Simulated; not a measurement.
Output of an unnamed-code run (abridged):

```
WARN basis.ecutwfc = 420 eV, the default
WARN dft: RAYON_NUM_THREADS=1 ignored (pool sized by the plan → 1); use --threads N
Pseudopotentials: kind: paw
Pseudopotential: Zr, paw, valence charge 12
Pseudopotential: O, paw, valence charge 6
Crystal: 12 atoms, lattice volume = 140.355 Å³
Basis set: ecut = 420 eV, 2743 PW (Γ), exchange–correlation on 72×72×72 points (8 copies of the dense FFT grid, shifted against one another)
Bands: 60, of which v1, the nominal top of the filled ones, is band 48 counted from 1 (47 counted from 0)
Symmetry: 4 space group operations
Space group: P21/c (ITA 14), of the structure as read, at distance tolerance 5.2e-5 Å
k-points: 33 of 100
Initial density: superposition of atomic densities (chi_scale 0.1, normalization cell, long waves kept (reshape's long-wave potential 0.02 eV rms))
Initial wavefunctions: pseudopotential atomic-orbital guess
Eigensolver: davidson
Functional: x = pbe(κ = 0.804, μ = 0.2195149727645171), c = pbe(β = 0.06672455060314922)
SCF iter   1: F=—  HF=-21296.707736 eV  |F-HF|=—  |Δ(HF+E_count)|=         —  Δρ=5.71e-2  dr2=4.53e0  ethr=3.10e-3  ⟨swp⟩=3.5  Hψ=6572  notcnv=0  defer=270
all-band conjugate gradients solve this SCF's bands
preconditioner: auto → Resta (q_TF=auto, 2.561 Å⁻¹)
SCF iter   2: F=—  HF=-21296.269074 eV  |F-HF|=—  |Δ(HF+E_count)|=   4.39e-1  Δρ=3.30e-2  dr2=1.26e0  ethr=3.10e-3  ⟨swp⟩=2.0  Hψ=3056  notcnv=0  defer=308
SCF iter   3: F=—  HF=-21296.246252 eV  |F-HF|=—  |Δ(HF+E_count)|=   2.28e-2  Δρ=1.58e-2  dr2=4.29e-1  ethr=1.31e-3  ⟨swp⟩=2.0  Hψ=2657  notcnv=0  defer=307
SCF iter   4: F=—  HF=-21296.199430 eV  |F-HF|=—  |Δ(HF+E_count)|=   4.68e-2  Δρ=3.55e-3  dr2=1.55e-2  ethr=4.47e-4  ⟨swp⟩=2.0  Hψ=3167  notcnv=0  defer=325
SCF iter   5: F=—  HF=-21296.213586 eV  |F-HF|=—  |Δ(HF+E_count)|=   1.42e-2  Δρ=2.46e-3  dr2=7.02e-3  ethr=1.61e-5  ⟨swp⟩=2.9  Hψ=3015  notcnv=0  defer=330
SCF iter   6: F=—  HF=-21296.212932 eV  |F-HF|=—  |Δ(HF+E_count)|=   6.54e-4  Δρ=5.47e-4  dr2=3.81e-4  ethr=7.31e-6  ⟨swp⟩=2.0  Hψ=2912  notcnv=0  defer=330
SCF iter   7: F=—  HF=-21296.213433 eV  |F-HF|=—  |Δ(HF+E_count)|=   5.01e-4  Δρ=1.15e-4  dr2=1.74e-5  ethr=3.97e-7  ⟨swp⟩=2.3  Hψ=2957  notcnv=0  defer=329
SCF iter   8: F=—  HF=-21296.213419 eV  |F-HF|=—  |Δ(HF+E_count)|=   1.42e-5  Δρ=2.30e-5  dr2=7.42e-7  ethr=1.81e-8  ⟨swp⟩=2.2  Hψ=2944  notcnv=0  defer=206
SCF iter   9: F=-21296.213420 eV  HF=-21296.213420 eV  |F-HF|=1.74e-8  |Δ(HF+E_count)|=   1.33e-6  Δρ=4.81e-6  dr2=2.93e-8  ethr=1.04e-10  ⟨swp⟩=14.5  Hψ=10882  notcnv=0
SCF 1 converged in 9 iterations: F = -21296.213420 eV  dr2 = 2.93e-8
SCF converged after 9 iterations
Free energy (F): -21296.213420 eV
Harris-Foulkes:  -21296.213420 eV  (|F-HF|=1.74e-8)
Internal energy: -21296.213420 eV  (E = F + TS)
E sigma→0 (E₀):  -21296.213420 eV
Fermi energy:    10.488714 eV
--- Per-component energies (eV) ---
  E_band       = -363.211401
  E_kinetic    = 2625.770918
  E_local      = -4962.516742  (includes V_loc(G=0)·N_el)
  E_nonlocal   = 706.044567
  E_hartree    = 1731.554819
  E_xc         = -1200.757696
  E_vxc        = -1474.048557  (∫ρ·V_xc dr)
  E_paw        = -13155.240831  (= ΣΔE_a)
  E_vpaw       = -721.580750  (= ΣTr[D̂ρ^β])
  E_aug_tail   = 0.006121  (compensation charges beyond the density's cutoff)
  E_ewald      = -7041.074575
  E_smearing   = -0.000000  (= −TS)
  E_closure    = -0.000000  (closes the sum)
  Σ components = -21296.213420   (vs F -21296.213420, Δ=0.00e0)
--- Forces (eV/Å), atoms counted from 1 ---
  atom   1  Zr    -0.07545601    -0.00894855    -0.05011090
  atom   2  Zr     0.07545601     0.00894855     0.05011090
  atom   3  Zr     0.07545601    -0.00894855     0.05011090
  atom   4  Zr    -0.07545601     0.00894855    -0.05011090
  atom   5  O     -0.02583939     0.00517733    -0.05445525
  atom   6  O      0.02583939    -0.00517733     0.05445525
  atom   7  O      0.02583939     0.00517733     0.05445525
  atom   8  O     -0.02583939    -0.00517733    -0.05445525
  atom   9  O      0.06128808     0.00138692     0.00305812
  atom  10  O     -0.06128808    -0.00138692    -0.00305812
  atom  11  O     -0.06128808     0.00138692    -0.00305812
  atom  12  O      0.06128808    -0.00138692     0.00305812
  max |Σ_I F_I| component: 1.39e-17 eV/Å
--- Stress (GPa, compression-positive) ---
        5.681813      -0.000000       0.166771
       -0.000000       5.668246      -0.000000
        0.166771      -0.000000       5.477872
  P = ⅓ Tr σ = 5.6093 GPa (56.093 kbar)
  The stress holds the Pulay correction. Without it, at fixed plane waves, as pw.x and ABINIT print it: P = 5.2217 GPa
--- Band table (eV; the first three rows and the last of 33) ---
  k-point 0: bands = ["-36.9916", "-36.9280", "-36.9203", "-36.9188", "-15.6523", "-15.5898", "-15.5858", "-15.2432", "-15.1495", "-15.0959", "-15.0330", "-14.9997", "-14.9598", "-14.9327", "-14.8863", "-14.8056", "-7.1052", "-6.1246", "-5.9403", [...]
  k-point 1: bands = ["-36.9819", "-36.9359", "-36.9205", "-36.9204", "-15.5961", "-15.5346", "-15.4946", "-15.3025", "-15.2417", "-15.0480", "-15.0441", "-15.0219", "-14.9677", "-14.9281", "-14.8995", "-14.8965", "-6.8605", "-6.0558", "-5.9248", [...]
  k-point 2: bands = ["-36.9587", "-36.9587", "-36.9208", "-36.9208", "-15.4490", "-15.4490", "-15.4112", "-15.4112", "-15.2430", "-15.2430", "-14.9994", "-14.9994", "-14.9852", "-14.9852", "-14.9204", "-14.9204", "-6.2897", "-6.2897", "-5.9246", [...]
  k-point 32: bands = ["-36.9586", "-36.9485", "-36.9274", "-36.9241", "-15.6021", "-15.5711", "-15.5015", "-15.4345", "-15.1786", "-15.0858", "-15.0219", "-14.9922", "-14.9430", "-14.9220", "-14.8830", "-14.8582", "-6.4690", "-6.2554", "-6.0120", [...]
```

The structure:

```xyz
12
Lattice="5.1380 0.0000 0.0000 0.0000 5.2119 0.0000 -0.8712 0.0000 5.2413" Properties=species:S:1:pos:R:3 pbc="T T T"
Zr     3.0298     4.9922     4.1427
Zr     1.2371     0.2197     1.0986
Zr     0.8015     2.3863     3.7192
Zr     3.4653     2.8256     1.5221
O     -0.3795     0.8667     4.4227
O      4.6464     4.3452     0.8185
O      4.2108     3.4726     3.4392
O      0.0561     1.7393     1.8021
O      2.8109     1.3416     0.1122
O      1.4560     3.8703     5.1291
O      1.8916     3.9476     2.5085
O      2.3753     1.2643     2.7328
```

**Question.** What input produced this log?

**Answer.** Other spellings and defaults could give the same log, and not every line can be read from it. The input that was run (DFT, PBE, plane waves, PAW files):

Unnamed-code input:
```yaml
# ZrO2
crystal:
  lattice:
    - [5.138013, 0.000000, 0.000000]
    - [0.000000, 5.211903, 0.000000]
    - [-0.871156, 0.000000, 5.241274]
  atoms:
    - { symbol: Zr, position: [0.723690, 0.957850, 0.790400] }
    - { symbol: Zr, position: [0.276310, 0.042150, 0.209600] }
    - { symbol: Zr, position: [0.276310, 0.457850, 0.709600] }
    - { symbol: Zr, position: [0.723690, 0.542150, 0.290400] }
    - { symbol: O, position: [0.069210, 0.166290, 0.843830] }
    - { symbol: O, position: [0.930790, 0.833710, 0.156170] }
    - { symbol: O, position: [0.930790, 0.666290, 0.656170] }
    - { symbol: O, position: [0.069210, 0.333710, 0.343830] }
    - { symbol: O, position: [0.550700, 0.257420, 0.021400] }
    - { symbol: O, position: [0.449300, 0.742580, 0.978600] }
    - { symbol: O, position: [0.449300, 0.757420, 0.478600] }
    - { symbol: O, position: [0.550700, 0.242580, 0.521400] }
kpoints:
  mp_grid:
    grid: [5, 5, 4]
hamiltonian:
  xc: pbe
  pseudopotentials:
    paw: { folder: ./paw }
    kind: paw
scf:
  occupations:
    method: fixed
output:
  forces: true
  eigenvalues: true
  stress: true
```

The starting cell comes from a database of computed structures (which also holds hypothetical and non-ambient phases and stackings), without a prior relaxation at this level. Its lattice was rescaled by a random factor within 2.5 % of one. With a pressure of about 6 GPa the cell is away from its equilibrium volume at this level. The unnamed code's pressure includes its estimate of the finite-basis (Pulay) stress.

The unnamed code is a program for electronic structure.
